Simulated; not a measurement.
Start from ZrSe$_{2}$ in the CdI2 type structure (space group P-3m1, No. 164; a = 3.7351 Å, c = 6.0315 Å; layered, stacked along the Cartesian z axis). Axes: x lies along a and z along c of the hexagonal cell.

Computed with PBE-D3(BJ)/PAW, spin-orbit coupling left out.

Strains are applied to the cell and any free atomic positions relax; under biaxial strain the out-of-plane vector relaxes too.

One change was made to it. Results:

```json
[
 {"quantity": "volume per atom", "base": "24.29 Å³", "after": "24.49 Å³"},
 {"quantity": "pressure (mean of the normal stresses, compression positive)", "base": "0.0 GPa", "after": "-0.4 GPa"},
 {"quantity": "band gap", "base": "zero", "after": "zero"}
]
```

Task: Which of these changes matches the shifts?
A) biaxial strain +1.50 %, plane normal [001], relaxed out of plane
B) biaxial strain +2.50 %, plane normal [001], relaxed out of plane
C) biaxial strain −1.50 %, plane normal [001], relaxed out of plane
D) biaxial strain −1.00 %, plane normal [001], relaxed out of plane
E) biaxial strain +0.50 %, plane normal [001], relaxed out of plane

Result: E, biaxial strain +0.50 %, plane normal [001], relaxed out of plane. For comparison, the band gap in the other runs: biaxial strain −1.00 %, plane normal [001], relaxed out of plane gives zero; biaxial strain +1.50 %, plane normal [001], relaxed out of plane gives 0.09 eV; biaxial strain −1.50 %, plane normal [001], relaxed out of plane gives zero; biaxial strain +2.50 %, plane normal [001], relaxed out of plane gives 0.13 eV.

Whether these cells are dynamically stable was not tested. The final runs are not spin-polarised. Gaps under 0.05 eV, about the width of the smearing, are given as zero. The zero or small gap of ZrSe2 can change with the level of theory.
